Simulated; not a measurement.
## Response to strain in MgTe

Take MgTe in the zinc blende structure (space group F-43m, No. 216) as the base.

```yaml
crystal:
  lattice:
    - [0.00000, 3.18405, 3.18405]
    - [3.18405, 0.00000, 3.18405]
    - [3.18405, 3.18405, 0.00000]
  atoms:
    - { symbol: Mg, position: [0.00000, 0.00000, 0.00000] }
    - { symbol: Te, position: [0.25000, 0.25000, 0.25000] }
```

Strains are applied to the cell and any free atomic positions relax.

Computed with LDA/PAW, no spin-orbit coupling.

Computed cases, in order: isotropic strain −3.00 %; isotropic strain −2.50 %; isotropic strain −2.00 %; isotropic strain −1.50 %; isotropic strain −1.00 %; isotropic strain −0.50 %; the unstrained base; isotropic strain +0.50 %; isotropic strain +1.00 %; isotropic strain +1.50 %; isotropic strain +2.00 %; isotropic strain +2.50 %; isotropic strain +3.00 %.

Q: Between which two neighbouring cases does the gap turn between direct and indirect?

A: Between isotropic strain −2.00 % (2.56 eV, indirect, Γ → X) and isotropic strain −1.50 % (2.59 eV, direct at Γ). The whole series: isotropic strain −3.00 %: 2.51 eV, indirect, Γ → X; isotropic strain −2.50 %: 2.54 eV, indirect, Γ → X; isotropic strain −2.00 %: 2.56 eV, indirect, Γ → X; isotropic strain −1.50 %: 2.59 eV, direct at Γ; isotropic strain −1.00 %: 2.52 eV, direct at Γ; isotropic strain −0.50 %: 2.45 eV, direct at Γ; the unstrained base: 2.38 eV, direct at Γ; isotropic strain +0.50 %: 2.32 eV, direct at Γ; isotropic strain +1.00 %: 2.25 eV, direct at Γ; isotropic strain +1.50 %: 2.18 eV, direct at Γ; isotropic strain +2.00 %: 2.12 eV, direct at Γ; isotropic strain +2.50 %: 2.06 eV, direct at Γ; isotropic strain +3.00 %: 2.00 eV, direct at Γ.

Spin-orbit coupling, missing from the scalar runs, can matter with Te. Whether these cells are dynamically stable was not tested.
